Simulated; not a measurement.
Consider SnO2 in the rutile structure (space group P4_2/mnm, No. 136; a = 4.7685 Å, c = 3.2114 Å).

Modification: full substitution Sn → Ti; the structure is relaxed again.

Levels (PAW, earlier PAW set): PBEsol (420 eV, no SOC); r2SCAN (500 eV, no spin-orbit coupling); HSE06 (420 eV, no spin-orbit coupling); PBEsol+SOC (420 eV, with spin-orbit coupling).

One geometry, relaxed with PBEsol, under each level:

The valence-band top lists the three highest levels at Γ (Kramers pairs under SOC), from the VBM.

| level | band gap | lowest conduction level above the VBM at special points | valence-band top at Γ | electron mass | pressure |
|---|---|---|---|---|---|
| PBEsol | 1.87 eV | Γ 1.87 eV; M 1.91 eV; R 1.91 eV; X 2.55 eV | 0.00, -0.44, -0.44 eV | 0.54 mₑ along c, 1.1 mₑ across (at Γ) | 0.0 kbar |
| r2SCAN | 2.24 eV | Γ 2.24 eV; M 2.28 eV; R 2.30 eV; X 2.93 eV | – | – | 20.7 kbar |
| HSE06 | 3.40 eV | Γ 3.40 eV; M 3.42 eV; R 3.45 eV | – | – | – |
| PBEsol+SOC | 1.87 eV | Γ 1.87 eV; M 1.91 eV; R 1.91 eV; X 2.55 eV | 0.00, -0.43, -0.45 eV | 0.54 mₑ along c, 1.1 mₑ across (at Γ) | 0.0 kbar |

Single points use the geometry relaxed with PBEsol. Their cutoffs differ, which shifts pressures a little. The spin-orbit shifts are approximate. Effective masses come from finite differences of ±0.01 Å⁻¹. No phonon test of stability was made. The runs without spin-orbit coupling are not spin-polarised.
